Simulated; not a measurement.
This input is the reference run, a 28-atom supercell of TiAl3 (space group I4/mmm, No. 139) at its relaxed geometry, computed with PBEsol, no SOC:

Input:
```yaml
crystal:
  lattice:
    - [-5.7242887431, 5.7242887431, 4.2756465948]
    - [5.7242887431, -1.9080962477, 4.2756465948]
    - [1.9080962477, 5.7242887431, -4.2756465948]
  atoms:
    - { symbol: Al, position: [0.3571428571, 0.4285714286, 0.7857142857] }
    - { symbol: Al, position: [0.6428571429, 0.5714285714, 0.2142857143] }
    - { symbol: Al, position: [0.7857142857, 0.1428571429, 0.9285714286] }
    - { symbol: Al, position: [0.5, 1, 0.5] }
    - { symbol: Al, position: [0.2142857143, 0.8571428571, 0.0714285714] }
    - { symbol: Al, position: [0.9285714286, 0.7142857143, 0.6428571429] }
    - { symbol: Al, position: [0.0714285714, 0.2857142857, 0.3571428571] }
    - { symbol: Al, position: [0.3214285714, 0.2857142857, 0.1071428571] }
    - { symbol: Al, position: [0.6071428571, 0.4285714286, 0.5357142857] }
    - { symbol: Al, position: [0.75, 1, 0.25] }
    - { symbol: Al, position: [0.4642857143, 0.8571428571, 0.8214285714] }
    - { symbol: Al, position: [0.1785714286, 0.7142857143, 0.3928571429] }
    - { symbol: Al, position: [0.8928571429, 0.5714285714, 0.9642857143] }
    - { symbol: Al, position: [0.0357142857, 0.1428571429, 0.6785714286] }
    - { symbol: Al, position: [0.1071428571, 0.4285714286, 0.0357142857] }
    - { symbol: Al, position: [0.3928571429, 0.5714285714, 0.4642857143] }
    - { symbol: Al, position: [0.5357142857, 0.1428571429, 0.1785714286] }
    - { symbol: Al, position: [0.25, 1, 0.75] }
    - { symbol: Al, position: [0.9642857143, 0.8571428571, 0.3214285714] }
    - { symbol: Al, position: [0.6785714286, 0.7142857143, 0.8928571429] }
    - { symbol: Al, position: [0.8214285714, 0.2857142857, 0.6071428571] }
    - { symbol: Ti, position: [0, 0, 0] }
    - { symbol: Ti, position: [0.2857142857, 0.1428571429, 0.4285714286] }
    - { symbol: Ti, position: [0.4285714286, 0.7142857143, 0.1428571429] }
    - { symbol: Ti, position: [0.1428571429, 0.5714285714, 0.7142857143] }
    - { symbol: Ti, position: [0.8571428571, 0.4285714286, 0.2857142857] }
    - { symbol: Ti, position: [0.5714285714, 0.2857142857, 0.8571428571] }
    - { symbol: Ti, position: [0.7142857143, 0.8571428571, 0.5714285714] }
basis: { ecutwfc: 420, ecutrho_ratio: 4, xc_grid: 2, fft_grid_basis: typed }
kpoints: { mp_grid: { grid: [4, 5, 5] } }
hamiltonian:
  xc: pbesol
  dispersion: none
  pseudopotentials: { kind: paw }
scf: { occupations: { method: fermi_dirac, width: 0.05 }, convergence: { dr2_threshold: 0.0000000028 } }
output: { forces: true, stress: true }
checkpoint: { write: state.ck, write_every: 1000 }
```

### Question
Write the input for this change: the first Al atom in the list (Wyckoff site 2b; the other Al site, 4d, is inequivalent) is removed, atoms relaxed at fixed cell, starting from a slightly rattled geometry.

### Answer
Input:
```yaml
crystal:
  lattice:
    - [-5.7242887431, 5.7242887431, 4.2756465948]
    - [5.7242887431, -1.9080962477, 4.2756465948]
    - [1.9080962477, 5.7242887431, -4.2756465948]
  atoms:
    - { symbol: Al, position: [0.6444222772, 0.5688203302, 0.207842792] }
    - { symbol: Al, position: [0.7823734717, 0.1391609389, 0.9262208612] }
    - { symbol: Al, position: [0.4999095186, 0.9997914235, 0.500745088] }
    - { symbol: Al, position: [0.2151604714, 0.861191214, 0.0749925848] }
    - { symbol: Al, position: [0.9301133683, 0.7190187351, 0.6410050376] }
    - { symbol: Al, position: [0.0715053266, 0.2943647806, 0.3573496678] }
    - { symbol: Al, position: [0.319712355, 0.281579114, 0.1026401469] }
    - { symbol: Al, position: [0.610353855, 0.4291868255, 0.5397077581] }
    - { symbol: Al, position: [0.7495569983, 0.999340565, 0.2490796259] }
    - { symbol: Al, position: [0.4654090185, 0.854919642, 0.8220812969] }
    - { symbol: Al, position: [0.1820223962, 0.7153701781, 0.3891946834] }
    - { symbol: Al, position: [0.8933755918, 0.5703525593, 0.9665059367] }
    - { symbol: Al, position: [0.0340438431, 0.1389462104, 0.6771517746] }
    - { symbol: Al, position: [0.1131326101, 0.4285588334, 0.0378811129] }
    - { symbol: Al, position: [0.3937733241, 0.5695036335, 0.46815049] }
    - { symbol: Al, position: [0.5372631388, 0.1466325438, 0.1752830287] }
    - { symbol: Al, position: [0.2529552156, 1.0053714305, 0.7497363719] }
    - { symbol: Al, position: [0.9653964074, 0.8563863962, 0.3217719542] }
    - { symbol: Al, position: [0.6775599449, 0.7140613419, 0.89424271] }
    - { symbol: Al, position: [0.8213943896, 0.2829704607, 0.6071118117] }
    - { symbol: Ti, position: [-0.0011038453, -0.0011679015, 0.0068369696] }
    - { symbol: Ti, position: [0.2884013307, 0.14386277, 0.4307410105] }
    - { symbol: Ti, position: [0.4285862831, 0.7133103316, 0.1432430513] }
    - { symbol: Ti, position: [0.1416596694, 0.5668795803, 0.7146067381] }
    - { symbol: Ti, position: [0.8588975536, 0.4333588489, 0.2860666358] }
    - { symbol: Ti, position: [0.569639563, 0.2820485358, 0.8558281841] }
    - { symbol: Ti, position: [0.7129751571, 0.8498493441, 0.5694040635] }
basis: { ecutwfc: 420, ecutrho_ratio: 4, xc_grid: 2, fft_grid_basis: typed }
kpoints: { mp_grid: { grid: [4, 5, 5] } }
hamiltonian:
  xc: pbesol
  dispersion: none
  pseudopotentials: { kind: paw }
scf: { occupations: { method: fermi_dirac, width: 0.05 }, convergence: { dr2_threshold: 0.0000000027 } }
relax: { f_tol: 0.02, max_steps: 45 }
output: { forces: true, stress: true }
checkpoint: { write: state.ck, write_every: 1000 }
```
This is the input that was run; other choices of cell and start would serve too.

The vacancy's nearest periodic images are about 7.4 Å away, so this is a high vacancy concentration, not the dilute limit. All final runs are without spin polarisation. The defect cell is not spin-polarised.
